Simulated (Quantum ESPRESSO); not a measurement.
Input and output of a self-consistent single point for Hf2N (P1, 6 atoms in the cell) (Quantum ESPRESSO).

Computed with LDA (PZ), GBRV 1.5 ultrasoft (LDA) pseudopotentials (plane waves; Quantum ESPRESSO 7.5).

The change in words: lattice scaled by 0.985; ecutwfc: 40 Ry → 24 Ry; ecutrho: 320 Ry → 192 Ry. Reference geometry:
```
Hf2N
1.0
    5.31312     0.00000     0.00000
    0.00000     5.31312     0.00000
    0.00000     0.00000     3.24210
Hf N
4 2
Direct
  0.28451   0.27499   0.98853
  0.70708   0.73773   0.00527
  0.18153   0.79006   0.52944
  0.82769   0.23157   0.46881
  0.00023   0.97354   0.98769
  0.49894   0.49211   0.52026
```

Reference input (self-consistent single point, DFT, LDA (PZ), plane waves, GBRV 1.5 ultrasoft (LDA) pseudopotentials): ecutwfc = 40 Ry; ecutrho = 320 Ry; occupations = smearing; smearing = fd; degauss = 0.0073499 Ry; potentials = {Hf: hf_lda_v1.uspp.F.UPF, N: n_lda_v1.2.uspp.F.UPF}; K_POINTS = automatic 4 4 6 0 0 0; conv_thr = 1e-10 Ry; mixing_beta = 0.4. This run's input differs from it in these lines:

```diff
@@ -12,4 +12,4 @@
     ntyp = 2,
-    ecutwfc = 40,
-    ecutrho = 320,
+    ecutwfc = 24,
+    ecutrho = 192,
     occupations = 'smearing',
@@ -35,5 +35,5 @@
 CELL_PARAMETERS {angstrom}
-   5.3131200000     0.0000000000     0.0000000000
-   0.0000000000     5.3131200000     0.0000000000
-   0.0000000000     0.0000000000     3.2421000000
+   5.2334230000     0.0000000000     0.0000000000
+   0.0000000000     5.2334230000     0.0000000000
+   0.0000000000     0.0000000000     3.1934690000
```

Log, with long lists cut:

```
     Self-consistent Calculation

     iteration #  1     ecut=    24.00 Ry     beta= 0.40

     negative rho (up, down):  4.555E-01 0.000E+00

     total energy              =    -675.04301402 Ry
     estimated scf accuracy    <       6.51324419 Ry

     iteration #  2     ecut=    24.00 Ry     beta= 0.40

     negative rho (up, down):  4.374E-01 0.000E+00

     total energy              =    -674.82862427 Ry
     estimated scf accuracy    <       1.25746434 Ry

     iteration #  3     ecut=    24.00 Ry     beta= 0.40

     negative rho (up, down):  4.348E-01 0.000E+00

     total energy              =    -675.00980731 Ry
     estimated scf accuracy    <       0.16592319 Ry

   [... 11 blocks of this kind left out ...]

     iteration # 15     ecut=    24.00 Ry     beta= 0.40

     negative rho (up, down):  4.339E-01 0.000E+00

     total energy              =    -675.04372559 Ry
     estimated scf accuracy    <          5.0E-10 Ry

     iteration # 16     ecut=    24.00 Ry     beta= 0.40

     negative rho (up, down):  4.339E-01 0.000E+00
     End of self-consistent calculation

     the Fermi energy is    16.4894 ev

!    total energy              =    -675.04372559 Ry
     estimated scf accuracy    <          4.5E-11 Ry
     smearing contrib. (-TS)   =      -0.00709132 Ry
     internal energy E=F+TS    =    -675.03663427 Ry

     convergence has been achieved in  16 iterations

     negative rho (up, down):  4.339E-01 0.000E+00

     Forces acting on atoms (cartesian axes, Ry/au):

     atom    1 type  1   force =     0.11156726    0.04364367    0.01775485
     atom    2 type  1   force =    -0.14243870   -0.11354126    0.00311926
     atom    3 type  1   force =     0.09536873   -0.08362403   -0.07928646
     atom    4 type  1   force =    -0.09252722   -0.01090962    0.03939483
     atom    5 type  2   force =     0.02209559    0.13492150    0.05058755
   [... lines left out ...]
     Total force =     0.321897     Total SCF correction =     0.000017
   [... lines left out ...]

     negative rho (up, down):  4.339E-01 0.000E+00
          total   stress  (Ry/bohr**3)                   (kbar)     P=      -54.91
   0.00000855   0.00030501  -0.00019031            1.26       44.87      -28.00
   0.00030501  -0.00063687   0.00015030           44.87      -93.69       22.11
  -0.00019031   0.00015030  -0.00049148          -28.00       22.11      -72.30

   JOB DONE.
```

The run converged in 16 iterations. Against the reference run the free energy rises by 275 meV/atom, the pressure goes from -3.39 to -5.49 GPa and the largest force goes from 4.031 to 4.684 eV/Å. Compression alone would raise the pressure; that it falls here is an artefact of the 24 Ry cutoff, which is too low for reliable energies and stresses in this system.

The starting cell comes from a database of computed structures (which also holds hypothetical and non-ambient phases and stackings), without a prior relaxation at this level. Its atoms were displaced at random from the sites of space group no. 136. For this run, on top of that: lattice scaled by 0.985. Forces in this geometry exceed 1 eV/Å.

Cost on one core of a shared machine: roughly 80 s.
